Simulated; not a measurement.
Input for (Si,Ti)3N4 alloy cell Ti3N8Si3 (spinel nitride start):

Input:
```yaml
crystal:
  lattice:
    - [-0.00503952, -4.097405856, -4.097406003]
    - [-0.000000015, -4.067551977, 4.067552125]
    - [-8.168057315, -0.005045633, -0.005045605]
  atoms:
    - { symbol: Si, position: [0.243611963, 0.500000051, 0.364922606] }
    - { symbol: Si, position: [0.75594673, 0.000000077, 0.879643677] }
    - { symbol: Ti, position: [0.747900729, 0.500000104, 0.381086414] }
    - { symbol: Ti, position: [0.257474787, -0.000000069, 0.874227486] }
    - { symbol: Si, position: [-0.000073363, 0.253008546, 0.116227367] }
    - { symbol: Ti, position: [0.496585351, 0.744111602, 0.632278415] }
    - { symbol: Si, position: [-0.000073519, 0.74699161, 0.116227317] }
    - { symbol: Ti, position: [0.496585339, 0.255888389, 0.632278401] }
    - { symbol: Si, position: [0.508779452, 0.49999994, 0.008355901] }
    - { symbol: Ti, position: [-0.004009686, -0.000000002, 0.492796266] }
    - { symbol: Si, position: [-0.003461819, 0.500000088, 0.759275785] }
    - { symbol: Ti, position: [0.496264014, -0.00000003, 0.238776226] }
    - { symbol: N, position: [-0.008361439, 0.243671411, 0.885417975] }
    - { symbol: N, position: [0.480914034, 0.727881173, 0.379120885] }
    - { symbol: N, position: [0.772391883, 0.499999975, 0.123407184] }
    - { symbol: N, position: [0.258723686, 0.000000101, 0.628552779] }
    - { symbol: N, position: [0.236877572, 0.499999946, 0.620562998] }
    - { symbol: N, position: [0.784988684, -0.000000051, 0.105930198] }
    - { symbol: N, position: [0.514505046, 0.243830095, 0.886600763] }
    - { symbol: N, position: [0.013932093, 0.729674601, 0.348512921] }
    - { symbol: N, position: [-0.00836166, 0.75632879, 0.885417877] }
    - { symbol: N, position: [0.480914338, 0.272118871, 0.379120909] }
    - { symbol: N, position: [0.237283665, 0.499999412, 0.128529482] }
    - { symbol: N, position: [0.740887963, -0.000000243, 0.651773405] }
    - { symbol: N, position: [0.759425431, 0.500000118, 0.627867572] }
    - { symbol: N, position: [0.211911392, 0.000000234, 0.117975533] }
    - { symbol: N, position: [0.514505096, 0.75616974, 0.886600606] }
    - { symbol: N, position: [0.013932236, 0.270325568, 0.34851306] }
basis:
  ecutwfc: 420
  ecutrho_ratio: 4
  xc_grid: 2
kpoints:
  mp_grid: { grid: [4, 4, 3] }
  band_path: { path: [VBM, CBM], npoints: 4 }
hamiltonian:
  xc: pbe
  dispersion: none
  pseudopotentials: { kind: paw }
scf:
  n_extra_bands: 15
  occupations: { method: fermi_dirac, width: 0.01 }
output:
  forces: true
  stress: true
  eigenstates:
    kpoints:
      - [0.0, 0.0, 0.0]
      - [-0.5, 0.0, -0.5]
      - [0.0, -0.5, -0.5]
      - [-0.5, -0.5, 0.0]
    e_range: [-4.0, 6.0]
    localisation: true
relax:
  f_tol: 0.03
  max_steps: 90
  cell: { stress_tol: 0.15 }
```

The numbers are results of PBE (plane waves to 420 eV, PAW), not measurements. No spin–orbit coupling; the runs are not spin-polarised. Its k-point mesh 4×4×3, Fermi–Dirac width 0.01 eV.

What does the end of the output print (band table and long remarks left out, numbers rounded to eight decimals)?


```
SCF converged after 6 iterations
Free energy (F): -24985.291835 eV
Harris-Foulkes:  -24985.291835 eV  (|F-HF|=7.28e-12)
Internal energy: -24985.291835 eV  (E = F + TS)
E sigma→0 (E₀):  -24985.291835 eV
Fermi energy:    11.748282 eV
--- Per-component energies (eV) ---
  E_band       = -655.233340
  E_kinetic    = 4034.380728
  E_local      = -9019.233141  (includes V_loc(G=0)·N_el)
  E_nonlocal   = 889.001000
  E_hartree    = 3519.837710
  E_xc         = -1901.596999
  E_vxc        = -2268.170924  (∫ρ·V_xc dr)
  E_paw        = -11388.794555  (= ΣΔE_a)
  E_vpaw       = -1330.888882  (= ΣTr[D̂ρ^β])
  E_aug_tail   = 0.002437  (compensation charges beyond the density's cutoff)
  E_ewald      = -11118.889016
  E_smearing   = 0.000000  (= −TS)
  E_closure    = 0.000000  (closes the sum)
  Σ components = -24985.291835   (vs F -24985.291835, Δ=0.00e0)
--- Forces (eV/Å), atoms counted from 1 ---
  atom   1  Si    -0.00043633    -0.00130446    -0.00130446
  atom   2  Si    -0.00214283     0.00051760     0.00051760
  atom   3  Ti     0.00606218     0.00253440     0.00253440
  atom   4  Ti    -0.01013482     0.00556552     0.00556552
  atom   5  Si    -0.00750192     0.01095758     0.00631025
  atom   6  Ti     0.00572856     0.00665743     0.01104892
  atom   7  Si    -0.00750192     0.00631025     0.01095758
  atom   8  Ti     0.00572856     0.01104892     0.00665743
  atom   9  Si    -0.01724867    -0.00020313    -0.00020313
  atom  10  Ti     0.02007773    -0.00122533    -0.00122533
  atom  11  Si     0.00924380    -0.00154943    -0.00154943
  atom  12  Ti    -0.00291442     0.00112015     0.00112015
  atom  13  N      0.00269848    -0.00780161     0.00334440
  atom  14  N      0.00274813    -0.00218828     0.00249620
  atom  15  N      0.01100144    -0.00183097    -0.00183097
  atom  16  N     -0.00598009    -0.00859602    -0.00859602
  atom  17  N      0.00041234    -0.00131800    -0.00131800
  atom  18  N      0.00422563    -0.00166712    -0.00166712
  atom  19  N      0.00529741    -0.00306659     0.00655879
  atom  20  N     -0.00443569    -0.00543944     0.00127859
  atom  21  N      0.00269848     0.00334440    -0.00780161
  atom  22  N      0.00274813     0.00249620    -0.00218828
  atom  23  N     -0.00287996    -0.00778371    -0.00778371
  atom  24  N     -0.00884746    -0.00228856    -0.00228856
  atom  25  N     -0.00845758    -0.00739204    -0.00739204
  atom  26  N     -0.00104896    -0.00473354    -0.00473354
  atom  27  N      0.00529741     0.00655879    -0.00306659
  atom  28  N     -0.00443569     0.00127859    -0.00543944
  max |Σ_I F_I| component: 1.96e-6 eV/Å
--- Stress (GPa, compression-positive) ---
       -0.017605      -0.034976      -0.034976
       -0.034977       0.002691       0.006711
       -0.034977       0.006711       0.002691
  P = ⅓ Tr σ = -0.0041 GPa (-0.041 kbar)
--- Relaxed structure (7 steps of the walk, 6 accepted, 1 SCFs on fresh bases) ---
  F+E_penalty+E_count = -24985.29183525 eV   max|allowed force component| = 2.008e-2 eV/Å   (the final SCF, on the basis selected at the relaxed cell)
  cell:  # Å, volume = 272.6199 Å³
    - [0.02971085, -4.09836437, -4.09836437]
    - [0.0, -4.07403216, 4.07403216]
    - [-8.16401844, 0.02958763, 0.02958763]
  atoms:
    - { symbol: Si, position: [0.24503876, 0.50000000, 0.36652903] }
    - { symbol: Si, position: [0.75859553, 0.0, 0.87899652] }
    - { symbol: Ti, position: [0.75215752, 0.50000000, 0.37671921] }
    - { symbol: Ti, position: [0.25556576, 0.0, 0.88380366] }
    - { symbol: Si, position: [-0.00282691, 0.25584980, 0.11652197] }
    - { symbol: Ti, position: [0.49760661, 0.74785492, 0.63091141] }
    - { symbol: Si, position: [-0.00282691, 0.74415020, 0.11652197] }
    - { symbol: Ti, position: [0.49760661, 0.25214508, 0.63091141] }
    - { symbol: Si, position: [0.50590631, 0.5, 0.00515198] }
    - { symbol: Ti, position: [-0.00032031, 0.0, 0.49581776] }
    - { symbol: Si, position: [-0.00130839, 0.50000000, 0.75613525] }
    - { symbol: Ti, position: [0.49917913, 0.0, 0.24243424] }
    - { symbol: N, position: [-0.00821733, 0.24521091, 0.88393374] }
    - { symbol: N, position: [0.48387178, 0.72790087, 0.37879431] }
    - { symbol: N, position: [0.76934754, 0.50000000, 0.12099548] }
    - { symbol: N, position: [0.25914082, 0.0, 0.63510892] }
    - { symbol: N, position: [0.24100280, 0.5, 0.61930783] }
    - { symbol: N, position: [0.78719889, 0.0, 0.10594945] }
    - { symbol: N, position: [0.50967104, 0.24308695, 0.88346090] }
    - { symbol: N, position: [0.01152818, 0.73209247, 0.35077370] }
    - { symbol: N, position: [-0.00821733, 0.75478909, 0.88393374] }
    - { symbol: N, position: [0.48387178, 0.27209913, 0.37879431] }
    - { symbol: N, position: [0.23400577, 0.5, 0.12803923] }
    - { symbol: N, position: [0.73876976, 0.0, 0.64954985] }
    - { symbol: N, position: [0.75362754, 0.5, 0.62504089] }
    - { symbol: N, position: [0.21882585, 0.0, 0.12162867] }
    - { symbol: N, position: [0.50967104, 0.75691305, 0.88346090] }
    - { symbol: N, position: [0.01152818, 0.26790753, 0.35077370] }
```

Cost: very roughly 11 core-minutes.
